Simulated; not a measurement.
## Response to strain in I4/mmm Be12Mo

Take Be$_{12}$Mo (space group I4/mmm, No. 139; a = 7.1821 Å, c = 4.1825 Å; the ThMn12 structure type, relaxed at this level) as the base. Axes: x, y, z lie along a, b, c of the conventional cell.

Strains are applied to the cell and any free atomic positions relax; under biaxial strain the out-of-plane vector relaxes too.

Level of theory: PBEsol (PAW; 420 eV plane waves; scalar-relativistic without spin-orbit coupling).

Notes on the quantities. energy relative to the base: free energy F; pressure: mean of the normal stresses, compression positive.

| change | energy relative to the base | pressure | volume per atom |
|---|---|---|---|
| base | 0 meV/atom | 0.0 GPa | 8.30 Å³ |
| biaxial strain −3.98 %, plane normal [001], relaxed out of plane | +35 meV/atom | 12.1 GPa | 7.73 Å³ |
| biaxial strain −0.43 %, plane normal [001], relaxed out of plane | +0.4 meV/atom | 1.1 GPa | 8.24 Å³ |
| biaxial strain +0.26 %, plane normal [001], relaxed out of plane | +0.1 meV/atom | -0.7 GPa | 8.34 Å³ |
| isotropic strain +3.42 % | +36 meV/atom | -12.1 GPa | 9.18 Å³ |

A biaxial case was relaxed in a doubled cell and then solved in the primitive one. Without a gap, meshes like the base's 10×10×10 leave anisotropic stresses uncertain by several tenths of a GPa, and small strain energies with them. Stability against distortions was not tested. All final runs are without spin polarisation.
